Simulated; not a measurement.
**KF, response to strain**

Base system: KF in the rock salt structure (space group Fm-3m, No. 225; a = 5.307 Å).

Strains are applied to the cell and any free atomic positions relax.

Method: DFT with PBEsol, PAW potentials and a 420 eV plane-wave cutoff, no SOC.

Notes on the quantities. energy relative to the base: free energy F.

```json
[
 {"case": "base", "band gap": "6.15 eV", "energy relative to the base": "0 meV/atom", "electron mass": "0.54 mₑ (at Γ)"},
 {"case": "isotropic strain −3.00 %", "band gap": "6.64 eV", "energy relative to the base": "+18 meV/atom", "electron mass": "0.53 mₑ (at Γ)"},
 {"case": "isotropic strain −2.50 %", "band gap": "6.56 eV", "energy relative to the base": "…", "electron mass": "0.53 mₑ (at Γ)"},
 {"case": "isotropic strain −2.00 %", "band gap": "6.47 eV", "energy relative to the base": "+7.5 meV/atom", "electron mass": "0.53 mₑ (at Γ)"},
 {"case": "isotropic strain −1.50 %", "band gap": "6.39 eV", "energy relative to the base": "+4.2 meV/atom", "electron mass": "0.53 mₑ (at Γ)"},
 {"case": "isotropic strain −1.00 %", "band gap": "6.31 eV", "energy relative to the base": "+1.8 meV/atom", "electron mass": "0.53 mₑ (at Γ)"},
 {"case": "isotropic strain +0.50 %", "band gap": "6.08 eV", "energy relative to the base": "+0.5 meV/atom", "electron mass": "0.54 mₑ (at Γ)"},
 {"case": "isotropic strain +1.50 %", "band gap": "…", "energy relative to the base": "+3.8 meV/atom", "electron mass": "0.54 mₑ (at Γ)"},
 {"case": "isotropic strain +2.00 %", "band gap": "…", "energy relative to the base": "+6.5 meV/atom", "electron mass": "0.54 mₑ (at Γ)"},
 {"case": "isotropic strain +3.00 %", "band gap": "…", "energy relative to the base": "+14 meV/atom", "electron mass": "0.55 mₑ (at Γ)"}
]
```

### Question
Some entries are withheld; estimate them.

### Answer

- isotropic strain −2.50 %, energy relative to the base: +12 meV/atom
- isotropic strain +1.50 %, band gap: 5.93 eV
- isotropic strain +2.00 %, band gap: 5.86 eV
- isotropic strain +3.00 %, band gap: 5.72 eV

Masses are band curvatures over ±0.01 Å⁻¹ around the edge. Stability against distortions was not tested.
